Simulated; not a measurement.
Substrate model: C(100) 2x1 dimer surface, 2 rows of 3 dimers, 6 layers, bottom layer H-capped and fixed, every top atom capped by H; cell 10.1 x 7.5 Å; about 4 Å thick over the host's atoms, 24 atoms held. All values below come from PBE-D3(BJ) (plane waves to 420 eV, PAW). k mesh 1 x 2 x 1. The slab states were run without spin polarisation. A thicker slab, a larger cell or a denser mesh can move such energies by a tenth of an eV or more. All energies are electronic energies at 0 K, without vibrations. Each state was relaxed from one prepared geometry.

End state of this step: GeH4 exchanges a ligand with a surface C-H group and H2 forms. Atoms near the product:

```
atom    x (Å)  y (Å)  z (Å)
------  -----  -----  -----
C(0)    1.060  0.628  6.355
C(1)    2.705  0.628  6.359
H(14)   3.127  0.628  7.373
H(15)   0.634  0.629  7.368
C(16)   1.054  3.144  6.351
C(17)   2.694  3.144  6.355
H(30)   3.088  3.145  7.376
H(31)   0.631  3.144  7.364
H(79)   2.187  1.954  9.567
Ge(a0)  5.514  3.144  8.313
H(a1)   1.524  1.896  9.917
H(a2)   4.665  4.369  8.708
H(a3)   6.762  3.146  9.223
H(a4)   4.673  1.914  8.708
```

Q: What energy does it take to move H2 into the gas, one a cell, with the surface relaxed behind it, and what are its closest contacts before it leaves?

A: 0.06 eV. Its closest contacts to the rest of the cell: H(79)...H(a4) 2.63 Å, H(79)...H(30) 2.65 Å, H(79)...H(14) 2.73 Å.
